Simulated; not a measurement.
The starting structures come from a database of crystals and need not be the phases stable at ambient conditions.

 Where the default PAW files enter, the runs use the earlier of the program's two default sets.

```
CELL_PARAMETERS angstrom
      4.84693     0.00000     0.00000
      0.00000     7.08994     0.00000
      0.00000     0.00000     4.98540
ATOMIC_POSITIONS crystal
  Al 0.74785 0.39040 0.03051
  Al 0.25215 0.60960 0.96949
  Al 0.75215 0.10960 0.53051
  Al 0.24785 0.89040 0.46949
  Al 0.75215 0.89040 0.96949
  Al 0.24785 0.10960 0.03051
  Al 0.74785 0.60960 0.46949
  Al 0.25215 0.39040 0.53051
  O  0.89298 0.65400 0.10198
  O  0.10702 0.34600 0.89802
  O  0.60702 0.84600 0.60198
  O  0.39298 0.15400 0.39802
  O  0.60702 0.15400 0.89802
  O  0.39298 0.84600 0.10198
  O  0.89298 0.34600 0.39802
  O  0.10702 0.65400 0.60198
  O  0.95060 0.00000 0.25000
  O  0.04940 0.00000 0.75000
  O  0.54940 0.50000 0.75000
  O  0.45060 0.50000 0.25000
```

Space group of this cell: Pbcn. The cell is taken as given; by r2SCAN its mean pressure is -7.5 GPa.

Computed with r2SCAN (plane waves, PAW).

The current runs along the normal of the first two printed vectors; no spin-orbit coupling. Scaled by the factor s: all lengths (ions clamped). The meshes follow the cell: 6×6×6 and 6×6 across at s = 0.98, 6×4×6 and 6×4 across at s = 1.00, 6×4×6 and 6×4 across at s = 1.02.

| s | mean pressure (GPa) | slowest mid-gap decay constant κ (1/Å) |
|---|---|---|
| 0.98 | 8.4 | 0.407 |
| 1.00 | -7.5 | 0.376 |
| 1.02 | -19.6 | ? |

Q: Take the slope of the slowest mid-gap decay constant κ against ln s from the two given rows, extrapolate to s = 1.02, and say what the run there gives.

A: Slope = (0.407 − 0.376) / ln 0.98 = -1.53 1/Å. The line gives 0.376 + (-1.53) × ln 1.02 = 0.346 1/Å. The run gives 0.347 1/Å, very close to the line.
